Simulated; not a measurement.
The reference is BP in the zinc blende structure (space group F-43m, No. 216; a = 4.548 Å). Axes: x, y, z lie along the cube axes.

Computed with PBE, no spin-orbit coupling.

For the base:

| Quantity | Value |
|---|---|
| Valence-band top at Γ | 0.00, 0.00, 0.00 eV |
| Band gap | 1.25 eV |

Modification: biaxial strain −0.83 %, plane normal [111], relaxed out of plane (Cartesian); in-plane vectors clamped, the third vector and the atoms free.

Problem. Estimate the effect on the valence-band top at Γ and band gap.

Solution. The valence-band top at Γ (three highest levels, from the VBM) changes from 0.00, 0.00, 0.00 eV to 0.00, 0.00, -0.09 eV; the band gap drops by 0.06 eV (1.25 eV → 1.19 eV).

No phonon test of stability was made.
